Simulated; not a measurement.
Worked example: self-consistent single point of Sn (Fd-3m, 2 atoms in the cell) in the unnamed code

Method: LDA (PW92), PAW files made with PBE (plane waves; the unnamed code).

Input:

Unnamed-code input:
```yaml
crystal:
  lattice:
    - [0.000000, 3.330975, 3.330975]
    - [3.330975, 0.000000, 3.330975]
    - [3.330975, 3.330975, 0.000000]
  atoms:
    - { symbol: Sn, position: [0.000000, 0.000000, 0.000000] }
    - { symbol: Sn, position: [0.250000, 0.250000, 0.250000] }
basis:
  ecutwfc: 420.0
kpoints:
  mp_grid: { grid: [9, 9, 9] }
hamiltonian:
  xc: lda
  pseudopotentials: { paw: { folder: ./paw }, kind: paw }
scf:
  occupations: { method: fermi_dirac, width: 0.136 }
output:
  forces: true
  eigenvalues: true
  stress: true
```

Output, abridged:

```
Pseudopotentials: kind: paw
Pseudopotential: Sn, paw, valence charge 14
Crystal: 2 atoms, lattice volume = 73.917 Å³
Basis set: ecut = 420 eV, 1459 PW (Γ)
Bands: 18, of which v1, the nominal top of the filled ones, is band 14 counted from 1 (13 counted from 0)
Symmetry: 48 space group operations
Space group: Fd-3m (ITA 227), of the structure as read, at distance tolerance 4.2e-5 Å
k-points: 35 of 729
PAW frozen core: Sn, regenerated for the run's functional, and the local potential with it
Initial density: superposition of atomic densities (chi_scale 0.1, normalization cell)
Initial wavefunctions: pseudopotential atomic-orbital guess
Eigensolver: davidson
Functional: x = slater, c = lda
SCF iter   1: F=—  HF=-11759.201295 eV  |F-HF|=—  |Δ(HF+E_count)|=         —  Δρ=1.98e-2  dr2=3.36e-1  ethr=3.10e-3  ⟨swp⟩=5.8  Hψ=3311  notcnv=0
all-band conjugate gradients solve this SCF's bands
preconditioner: auto → Kerker (q_TF=auto, 2.321 Å⁻¹)
SCF iter   2: F=—  HF=-11759.134554 eV  |F-HF|=—  |Δ(HF+E_count)|=   6.67e-2  Δρ=1.26e-2  dr2=1.58e-1  ethr=1.20e-3  ⟨swp⟩=1.5  Hψ=936  notcnv=0
SCF iter   3: F=—  HF=-11759.091948 eV  |F-HF|=—  |Δ(HF+E_count)|=   4.26e-2  Δρ=2.83e-3  dr2=1.63e-2  ethr=5.65e-4  ⟨swp⟩=1.3  Hψ=663  notcnv=0
SCF iter   4: F=—  HF=-11759.089706 eV  |F-HF|=—  |Δ(HF+E_count)|=   2.24e-3  Δρ=1.42e-3  dr2=2.90e-3  ethr=5.82e-5  ⟨swp⟩=2.0  Hψ=771  notcnv=0
SCF iter   5: F=—  HF=-11759.089946 eV  |F-HF|=—  |Δ(HF+E_count)|=   2.40e-4  Δρ=2.83e-4  dr2=7.41e-5  ethr=1.04e-5  ⟨swp⟩=2.0  Hψ=782  notcnv=0
SCF iter   6: F=—  HF=-11759.089963 eV  |F-HF|=—  |Δ(HF+E_count)|=   1.68e-5  Δρ=5.16e-5  dr2=1.60e-6  ethr=2.65e-7  ⟨swp⟩=2.0  Hψ=774  notcnv=0
SCF iter   7: F=-11759.089965 eV  HF=-11759.089965 eV  |F-HF|=7.74e-8  |Δ(HF+E_count)|=   2.35e-6  Δρ=8.39e-6  dr2=3.83e-8  ethr=3.57e-10  ⟨swp⟩=5.7  Hψ=3349  notcnv=0
SCF 1 converged in 7 iterations: F = -11759.089965 eV  dr2 = 3.83e-8
SCF converged after 7 iterations
Free energy (F): -11759.089965 eV
Harris-Foulkes:  -11759.089965 eV  (|F-HF|=7.74e-8)
Internal energy: -11759.071677 eV  (E = F + TS)
E sigma→0 (E₀):  -11759.080821 eV
Entropy (-TS):   -0.018288 eV (-9.144 meV/atom)
Fermi energy:    6.538283 eV
--- Per-component energies (eV) ---
  E_band       = -277.747454
  E_kinetic    = 337.044133
  E_local      = -2726.109047  (includes V_loc(G=0)·N_el)
  E_nonlocal   = 298.632791
  E_hartree    = 1312.534708
  E_xc         = -249.031613
  E_vxc        = -161.018103  (∫ρ·V_xc dr)
  E_paw        = -8450.879721  (= ΣΔE_a)
  E_vpaw       = -651.367840  (= ΣTr[D̂ρ^β])
  E_aug_tail   = 0.000560  (compensation charges beyond the density's cutoff)
  E_ewald      = -2282.113269
  E_core_change = 0.849782  (= ΣΔE_core)
  E_smearing   = -0.018288  (= −TS)
  E_closure    = 0.000000  (closes the sum)
  Σ components = -11759.089965   (vs F -11759.089965, Δ=0.00e0)
--- Forces (eV/Å), atoms counted from 1 ---
  atom   1  Sn    -0.00000000     0.00000000     0.00000000
  atom   2  Sn    -0.00000000    -0.00000000    -0.00000000
  max |Σ_I F_I| component: 3.24e-17 eV/Å
--- Stress (GPa, compression-positive) ---
       -3.056103       0.000000       0.000000
       -0.000000      -3.056103      -0.000000
       -0.000000       0.000000      -3.056103
  P = ⅓ Tr σ = -3.0561 GPa (-30.561 kbar)
  The stress holds the Pulay correction. Without it, at fixed plane waves, as pw.x and ABINIT print it: P = -3.0627 GPa
--- Band table (eV; the first three rows and the last of 35) ---
  k-point 0: bands = ["-14.8860", "-14.8860", "-14.8860", "-14.8349", "-14.8349", "-14.5829", "-14.5829", "-14.5829", "-14.5808", "-14.5808", "-3.5782", "5.2050", "6.6761", "6.6761", "6.6761", "8.7216", "8.7216", "8.7216"]
  k-point 1: bands = ["-14.8931", "-14.8931", "-14.8835", "-14.8250", "-14.8250", "-14.6010", "-14.6010", "-14.5860", "-14.5644", "-14.5644", "-3.4686", "4.2982", "6.4699", "6.4699", "6.9095", "8.9912", "8.9912", "9.1330"]
  k-point 2: bands = ["-14.9042", "-14.9042", "-14.8768", "-14.8073", "-14.8073", "-14.6182", "-14.6182", "-14.5941", "-14.5512", "-14.5512", "-3.1497", "2.8633", "6.0912", "6.0912", "6.7532", "9.4627", "9.4627", "10.3320"]
  k-point 34: bands = ["-14.9431", "-14.9381", "-14.7912", "-14.7479", "-14.7313", "-14.6962", "-14.6933", "-14.6595", "-14.5130", "-14.5081", "-1.1198", "-0.2799", "3.7042", "4.1449", "9.3474", "9.5622", "10.3425", "11.3932"]
```

The run converged in 7 iterations.

The starting cell comes from a database of computed structures (which also holds hypothetical and non-ambient phases and stackings), without a prior relaxation at this level. Its lattice was rescaled by a random factor within 2.5 % of one. With a pressure of about -3 GPa the cell is away from its equilibrium volume at this level. The unnamed code's pressure includes its estimate of the finite-basis (Pulay) stress.
